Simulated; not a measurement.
**KI: response to strain**

Consider KI in the rock salt structure (space group Fm-3m, No. 225; a = 7.182 Å). Axes: x, y, z lie along the cube axes.

Strains are applied to the cell and any free atomic positions relax; under biaxial strain the out-of-plane vector relaxes too.

All numbers come from Kohn–Sham DFT with the PBE functional, run with PAW and 420 eV plane waves, scalar-relativistic without spin-orbit coupling.

Notes on the quantities. energy relative to the base: free energy F.

```tsv
case	band gap	energy relative to the base	ratio −ε⊥/ε∥
base	3.86 eV	0 meV/atom	–
biaxial strain −2.50 %, plane normal [111], relaxed out of plane	3.85 eV	+2.9 meV/atom	1.02
biaxial strain −2.08 %, plane normal [111], relaxed out of plane	3.86 eV	+2.0 meV/atom	1.02
biaxial strain −1.67 %, plane normal [111], relaxed out of plane	3.86 eV	+1.3 meV/atom	1.02
biaxial strain −0.83 %, plane normal [111], relaxed out of plane	3.86 eV	+0.3 meV/atom	1.03
biaxial strain +0.83 %, plane normal [111], relaxed out of plane	3.81 eV	+0.3 meV/atom	1.05
biaxial strain +1.25 %, plane normal [111], relaxed out of plane	?	+0.7 meV/atom	1.05
biaxial strain +1.67 %, plane normal [111], relaxed out of plane	3.76 eV	?	1.05
biaxial strain +2.08 %, plane normal [111], relaxed out of plane	?	+1.8 meV/atom	1.06
biaxial strain +2.50 %, plane normal [111], relaxed out of plane	3.72 eV	+2.6 meV/atom	1.06
```

Task: What belongs in the blanks?

Result: 
- biaxial strain +1.25 %, plane normal [111], relaxed out of plane, band gap: 3.79 eV
- biaxial strain +1.67 %, plane normal [111], relaxed out of plane, energy relative to the base: +1.2 meV/atom
- biaxial strain +2.08 %, plane normal [111], relaxed out of plane, band gap: 3.74 eV

With I present, leaving out spin-orbit coupling can change the band edges. Whether these cells are dynamically stable was not tested.
